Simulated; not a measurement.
## Defect calculation: Ga vacancy + Ga vacancy + Ga interstitial + Ga interstitial in beta Ga2O3

Computed with PBE, PAW (plane waves to 420 eV). Cell: 160 sites, 1×4×2 repeats of a cell of 20 atoms; final energies on a 2×2×2 shifted mesh. Site at the start: a built cluster, 3.9 Å across. Charged cells carry a point-charge image correction with potential alignment at far atoms. Dielectric constants: PBE linear response of the host. Host gap at this level: 2.01 eV. Finite-size and sampling errors can reach tenths of an eV here. The semilocal functional narrows the gap, so deep levels can fall outside it. Spin–orbit coupling is left out. Each state is the lowest found from its start.

Formation energies E_f are given with the Fermi level at the valence-band maximum. No atoms are exchanged, so E_f doesn't depend on chemical potentials.

On relaxation the parts recombined: the neutral cell returned to the perfect crystal (formation energy 0.001 eV). One start was tried.
